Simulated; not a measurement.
Start of a relaxation of fcc Ir (0 0 1) on wurtzite GaN (1 1 0) (film strained to the substrate, faces as cut), prepared with a machine-learned potential:

```
CELL_PARAMETERS angstrom
      5.57456     0.00000    -0.07835
      0.00000     5.24310    -0.19035
      1.92893    -2.76561    27.13191
ATOMIC_POSITIONS crystal
  Ga 0.35431 0.41849 0.03946
  Ga 0.03674 0.91687 0.03825
  N  0.36053 0.79582 0.04430
  N  0.02700 0.29482 0.04372
  Ga 0.84354 0.47415 0.09944
  Ga 0.51880 0.97397 0.09938
  N  0.84892 0.84935 0.10086
  N  0.51248 0.34941 0.10113
  Ga 0.32880 0.52072 0.15967
  Ga 0.00171 0.02021 0.15933
  N  0.33372 0.89657 0.15999
  N  0.99687 0.39636 0.15987
  Ga 0.81474 0.56467 0.21908
  Ga 0.48482 0.06461 0.21901
  N  0.81716 0.93973 0.21883
  N  0.48262 0.43988 0.21889
  Ga 0.30020 0.60774 0.27825
  Ga 0.96825 0.10759 0.27798
  N  0.30064 0.98302 0.27825
  N  0.96785 0.48293 0.27810
  Ga 0.78402 0.65164 0.33717
  Ga 0.45361 0.15143 0.33713
  N  0.78601 0.02735 0.33756
  N  0.45170 0.52726 0.33758
  Ga 0.26761 0.69592 0.39688
  Ga 0.93909 0.19585 0.39662
  N  0.27137 0.07147 0.39661
  N  0.93531 0.57133 0.39640
  Ga 0.75067 0.73944 0.45686
  Ga 0.42485 0.23983 0.45675
  N  0.75568 0.11356 0.45559
  N  0.41973 0.61391 0.45570
  Ga 0.23354 0.77952 0.51795
  Ga 0.91105 0.27973 0.51715
  N  0.23880 0.14992 0.51296
  N  0.90900 0.64919 0.51261
  Ir 0.53460 0.99662 0.67213
  Ir 0.03664 0.99293 0.66435
  Ir 0.54274 0.49802 0.67317
  Ir 0.03767 0.49102 0.66343
  Ir 0.28154 0.19187 0.58891
  Ir 0.75836 0.19453 0.59834
  Ir 0.35266 0.69251 0.59843
  Ir 0.83428 0.69527 0.58921
  Ir 0.46861 0.08763 0.81620
  Ir 0.98956 0.10031 0.81536
  Ir 0.51301 0.58800 0.81313
  Ir 0.02861 0.60191 0.81808
  Ir 0.27983 0.29572 0.74228
  Ir 0.80075 0.31171 0.74162
  Ir 0.23701 0.79362 0.73934
  Ir 0.75321 0.81401 0.74393
  Ir 0.50523 0.20208 0.95914
  Ir 0.98025 0.21596 0.96787
  Ir 0.43927 0.71486 0.96794
  Ir 0.91896 0.70025 0.95868
  Ir 0.23029 0.40587 0.89307
  Ir 0.72372 0.39498 0.88466
  Ir 0.22931 0.90733 0.89420
  Ir 0.73227 0.89465 0.88491
```

These are PBE (plane waves to 420 eV, PAW) values and carry that method's errors. Spin–orbit coupling is left out; the runs are not spin-polarised. Its k-point mesh 5×5×1, Fermi–Dirac width 0.05 eV.

Held fixed: cell quantities a, b, gamma; free forces relaxed under 0.04 eV/Å.

**Question.** What does it relax into, and how much energy is released?

**Answer.** The energy falls by 1.903 eV, and the end has space group P1.

```
CELL_PARAMETERS angstrom
      5.57433    -0.00057    -0.09342
     -0.00027     5.24242    -0.20809
      1.85377    -2.86238    26.98751
ATOMIC_POSITIONS crystal
  Ga 0.35538 0.41352 0.04135
  Ga 0.03203 0.91347 0.04132
  N  0.36381 0.78570 0.04043
  N  0.02414 0.28571 0.04043
  Ga 0.84059 0.46079 0.09817
  Ga 0.51834 0.96070 0.09815
  N  0.84639 0.83514 0.09986
  N  0.51179 0.33510 0.09985
  Ga 0.32866 0.50642 0.15909
  Ga 0.99969 0.00642 0.15909
  N  0.33256 0.88196 0.15830
  N  0.99625 0.38196 0.15830
  Ga 0.81529 0.55034 0.21840
  Ga 0.48323 0.05033 0.21840
  N  0.81648 0.92711 0.21865
  N  0.48200 0.42710 0.21864
  Ga 0.30037 0.59543 0.27840
  Ga 0.96798 0.09543 0.27839
  N  0.30139 0.97208 0.27840
  N  0.96703 0.47208 0.27840
  Ga 0.78511 0.64029 0.33839
  Ga 0.45305 0.14029 0.33839
  N  0.78642 0.01670 0.33815
  N  0.45194 0.51670 0.33815
  Ga 0.26866 0.68530 0.39770
  Ga 0.93968 0.18531 0.39770
  N  0.27216 0.06204 0.39850
  N  0.93585 0.56205 0.39850
  Ga 0.74997 0.73101 0.45864
  Ga 0.42771 0.23100 0.45863
  N  0.75660 0.10284 0.45694
  N  0.42202 0.60281 0.45694
  Ga 0.23625 0.76902 0.51544
  Ga 0.91283 0.26902 0.51546
  N  0.24416 0.14250 0.51634
  N  0.90462 0.64260 0.51636
  Ir 0.53411 0.00779 0.66892
  Ir 0.03637 0.00826 0.66852
  Ir 0.53815 0.50769 0.66873
  Ir 0.03595 0.50840 0.66875
  Ir 0.30166 0.20581 0.59402
  Ir 0.79849 0.20807 0.60191
  Ir 0.30742 0.70822 0.60188
  Ir 0.80878 0.70566 0.59408
  Ir 0.50014 0.11682 0.81443
  Ir 0.00084 0.11780 0.81527
  Ir 0.49785 0.61779 0.81524
  Ir 0.99939 0.61687 0.81445
  Ir 0.26621 0.31259 0.74149
  Ir 0.76714 0.31282 0.74236
  Ir 0.26854 0.81290 0.74233
  Ir 0.76972 0.81268 0.74157
  Ir 0.46880 0.22280 0.95484
  Ir 0.96625 0.23209 0.96283
  Ir 0.45891 0.73209 0.96269
  Ir 0.95977 0.72264 0.95497
  Ir 0.23153 0.42275 0.88824
  Ir 0.72955 0.42217 0.88784
  Ir 0.23083 0.92261 0.88803
  Ir 0.73332 0.92228 0.88808
```
